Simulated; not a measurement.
# SrTiO3, response to strain

Base system: SrTiO₃ in the cubic perovskite structure (space group Pm-3m, No. 221).

```
SrTiO3
1.0
    3.93647     0.00000     0.00000
    0.00000     3.93647     0.00000
    0.00000     0.00000     3.93647
Sr Ti O
1 1 3
Direct
  0.00000   0.00000   0.00000
  0.50000   0.50000   0.50000
  0.00000   0.50000   0.50000
  0.50000   0.50000   0.00000
  0.50000   0.00000   0.50000
```

Cartesian axes are those of the cell as printed.

Strains are applied to the cell and any free atomic positions relax; under biaxial strain the out-of-plane vector relaxes too; under stress the whole cell relaxes.

Level of theory: PBE (PAW; 420 eV plane waves; no spin-orbit coupling).

Notes on the quantities. energy relative to the base: free energy F.

| change | band gap | energy relative to the base | gap character | smallest direct gap | volume per atom |
|---|---|---|---|---|---|
| base | 1.84 eV | 0 meV/atom | – | 2.20 eV | 12.20 Å³ |
| biaxial strain +0.47 %, plane normal [111], relaxed out of plane | ? | ? | indirect, T → Γ | ? | ? |
| uniaxial stress, 0.5 GPa tension along x | 1.84 eV | 0.0 meV/atom | indirect, A → Γ | 2.20 eV | 12.21 Å³ |
| uniaxial stress, 8 GPa compression along z | 1.82 eV | +7.7 meV/atom | indirect, A → Γ | 2.16 eV | 12.04 Å³ |

Q: What belongs in the blanks?

A: 
- biaxial strain +0.47 %, plane normal [111], relaxed out of plane, band gap: 1.81 eV
- biaxial strain +0.47 %, plane normal [111], relaxed out of plane, energy relative to the base: +0.6 meV/atom
- biaxial strain +0.47 %, plane normal [111], relaxed out of plane, smallest direct gap: 2.15 eV
- biaxial strain +0.47 %, plane normal [111], relaxed out of plane, volume per atom: 12.28 Å³

Beyond what the load breaks, stability against distortions was not tested. The final runs are not spin-polarised. Many cubic perovskites are stable only at high temperature; tilts and polar distortions were not tested. Labels are those of the standard path for the cell's own space group.
